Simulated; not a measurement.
**S on the 1x1 (110) surface of bcc W, one in a 1x1 cell, started at the site 'hollow W-W-W'**

Computed with PBE (plane waves to 420 eV, PAW).

Slab: 5 atoms, 6.6 Å thick at the start under the adsorbate (thin: gaps and levels are the slab's own); k 12x12x1, smearing 0.1 eV, dipole-corrected; 2 atoms held, the rest relaxed; start symmetry kept, larger cells not searched; no spin, no spin-orbit, no U, no dispersion correction. At the end it is bonded to 3 W. In PBE it is, or lies within 0.03 eV of, the lowest of the starts that converged.

- adsorption energy against ⅛ S8(g): -1.66 eV
- work function of the top face: 4.70 eV
- change of the work function: -0.12 eV
- change of the step from the bottom to the top vacuum level, against the clean slab: -0.076 eV
- energy released by relaxation: 0.90 eV
- height of the binding atom over the mean of the host atoms within 0.3 Å of the top one: 168.5 pm
- distance from the binding atom to the nearest W of each of the top three layers: 2.33 Å, 4.00 Å, 6.45 Å
- largest move of a host atom: 0.13 Å
- cost: very roughly 2.3 core-minutes

A negative adsorption energy means that the adsorbate is more stable on the surface than in its reference.
